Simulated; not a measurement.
Consider a 16-atom cell of Ga(P,As) started in the zinc blende structure, site fractions P 0.500, As 0.500, short-range order -0.33 in the first shell of the mixed sites (0 is random, a negative value favours unlike neighbours), space group P-4m2 at the end, an ordered arrangement that its symmetry holds. Its relaxed cell:

```yaml
crystal:
  lattice:
    - [0.00000, 5.62073, 5.62073]
    - [5.62309, 0.00000, 5.62073]
    - [5.62309, 5.62073, 0.00000]
  atoms:
    - { symbol: Ga, position: [0.99544, 0.00456, 0.00456] }
    - { symbol: Ga, position: [0.00456, 0.99544, 0.49544] }
    - { symbol: Ga, position: [0.00456, 0.49544, 0.99544] }
    - { symbol: Ga, position: [0.99544, 0.50456, 0.50456] }
    - { symbol: Ga, position: [0.49544, 0.00456, 0.00456] }
    - { symbol: Ga, position: [0.50456, 0.99544, 0.49544] }
    - { symbol: Ga, position: [0.50456, 0.49544, 0.99544] }
    - { symbol: Ga, position: [0.49544, 0.50456, 0.50456] }
    - { symbol: P, position: [0.12500, 0.12500, 0.12500] }
    - { symbol: As, position: [0.12500, 0.12500, 0.62500] }
    - { symbol: As, position: [0.12500, 0.62500, 0.12500] }
    - { symbol: P, position: [0.12500, 0.62500, 0.62500] }
    - { symbol: P, position: [0.62500, 0.12500, 0.12500] }
    - { symbol: As, position: [0.62500, 0.12500, 0.62500] }
    - { symbol: As, position: [0.62500, 0.62500, 0.12500] }
    - { symbol: P, position: [0.62500, 0.62500, 0.62500] }
```

The mixing enthalpy is taken against the end members in the zinc blende type, relaxed in the same cell and mesh.

Level of theory: PBE (plane waves to 420 eV, PAW). Spin–orbit coupling is left out; PBE gaps are too small against experiment. Its k-point mesh 4×4×4, Fermi–Dirac width 0.01 eV.

```json
[
 {"end member": "GaP", "weight": "0.500", "volume per atom (Å³)": "20.88", "PBE gap (eV)": "1.57"},
 {"end member": "GaAs", "weight": "0.500", "volume per atom (Å³)": "23.70", "PBE gap (eV)": "0.16"}
]
```

**Question.** Work out the alloy's volume and bond lengths from the relaxed cell above, and predict its mixing enthalpy and gap.

**Answer.** 
- volume per atom: 22.21 Å³
- Ga–P bonds: 2.405 Å on average, from 2.405 to 2.405 (16)
- As–Ga bonds: 2.464 Å on average, from 2.464 to 2.464 (16)
- mixing enthalpy per site of the mixed sublattice: 18 meV
- departure of the mean lattice parameter from Vegard's line: under 0.15 %, inside the noise of the relaxations
- PBE gap over the mesh and listed points off it: 0.82 eV
